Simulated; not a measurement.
Step 1 of the relaxation of Sc on the Al site in Al3Sc (Pm-3m), charge 0: positions (Å) and forces (eV/Å). Level of theory: PBE, PAW (plane waves to 420 eV). 5×5×5 Γ-centred k-points, no spin polarisation. The relaxation began from host sites. No random moves were made, so the site's symmetry is held.

```
32
Lattice="8.2121 0.0000 0.0000 0.0000 8.2121 0.0000 0.0000 0.0000 8.2121" Properties=species:S:1:pos:R:3:forces:R:3 pbc="T T T"
Sc     0.0000     0.0000     0.0000    0.0000   -0.4965   -0.4965
Sc     0.0000     2.0530     2.0530    0.0000    0.0000    0.0000
Al     2.0530     0.0000     2.0530    0.0897   -0.0580    0.0000
Al     2.0530     2.0530     0.0000    0.0897    0.0000   -0.0580
Sc     0.0000     0.0000     4.1060    0.0000   -0.4965    0.4965
Al     0.0000     2.0530     6.1591    0.0000    0.0000    0.0000
Al     2.0530     0.0000     6.1591    0.0505    0.0030    0.0000
Al     2.0530     2.0530     4.1060    0.0897    0.0000    0.0580
Sc     0.0000     4.1060     0.0000    0.0000    0.4965   -0.4965
Al     0.0000     6.1591     2.0530    0.0000    0.0000    0.0000
Al     2.0530     4.1060     2.0530    0.0897    0.0580    0.0000
Al     2.0530     6.1591     0.0000    0.0505    0.0000    0.0030
Sc     0.0000     4.1060     4.1060    0.0000    0.4965    0.4965
Al     0.0000     6.1591     6.1591    0.0000    0.0000    0.0000
Al     2.0530     4.1060     6.1591    0.0505   -0.0030    0.0000
Al     2.0530     6.1591     4.1060    0.0505    0.0000   -0.0030
Sc     4.1060     0.0000     0.0000    0.0000   -0.0846   -0.0846
Al     4.1060     2.0530     2.0530    0.0000    0.0000    0.0000
Al     6.1591     0.0000     2.0530   -0.0897   -0.0580    0.0000
Al     6.1591     2.0530     0.0000   -0.0897    0.0000   -0.0580
Sc     4.1060     0.0000     4.1060    0.0000   -0.0846    0.0846
Al     4.1060     2.0530     6.1591    0.0000    0.0000    0.0000
Al     6.1591     0.0000     6.1591   -0.0505    0.0030    0.0000
Al     6.1591     2.0530     4.1060   -0.0897    0.0000    0.0580
Sc     4.1060     4.1060     0.0000    0.0000    0.0846   -0.0846
Al     4.1060     6.1591     2.0530    0.0000    0.0000    0.0000
Al     6.1591     4.1060     2.0530   -0.0897    0.0580    0.0000
Al     6.1591     6.1591     0.0000   -0.0505    0.0000    0.0030
Sc     4.1060     4.1060     4.1060    0.0000    0.0846    0.0846
Al     4.1060     6.1591     6.1591    0.0000    0.0000    0.0000
Al     6.1591     4.1060     6.1591   -0.0505   -0.0030    0.0000
Al     6.1591     6.1591     4.1060   -0.0505    0.0000   -0.0030
```

The cell's energy here lies 0.12 eV above the relaxed end, reached after 5 steps.
